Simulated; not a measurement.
C, pressure series

Consider C (space group P-3m1, No. 164; a = 2.455 Å, c = 24.125 Å; a cell from a computed database, its experimental status unchecked; a bilayer of graphene with vacuum along the Cartesian z axis).

Cell and atoms are relaxed at each pressure.

Level of theory: DFT with r2SCAN+rVV10, PAW potentials and a 500 eV plane-wave cutoff, spin-orbit coupling left out.

Two rows of this table had their results exchanged by mistake.

```
pressure          volume per atom (Å³)  shortest distance (Å)  band gap
----------------  --------------------  ---------------------  --------
pressure 0.3 GPa                  8.66                  1.417      zero
pressure 0.7 GPa                  8.58                  1.417      zero
pressure 1.5 GPa                  8.44                  1.416      zero
pressure 3 GPa                    7.61                  1.407      zero
pressure 5 GPa                    8.01                  1.412      zero
pressure 7.5 GPa                  7.79                  1.410      zero
pressure 10 GPa                   8.23                  1.414      zero
```

Problem. Which two?

Solution. The rows for pressure 3 GPa and pressure 10 GPa: the volume has to fall steadily with pressure, so 8.23 Å³ belongs to pressure 3 GPa and 7.61 Å³ to pressure 10 GPa.

The 15 × 15 × 2 k-mesh is the same as for the long bilayer cell and is coarse along the much shorter c axis of the cells in the table. From pressure 0.3 GPa on, the axis ratios lie over 15 % from the base's, so the cell there is far from its starting form. Load acts through the strain it causes; cell and atoms are relaxed under it. No phonon test of stability was made. No other phases were tried under pressure. Along this pressure series the structure jumps between 0 GPa and pressure 0.3 GPa; the vacuum closes, and all cells in the table are AB-stacked graphite (space group P6_3/mmc, No. 194).
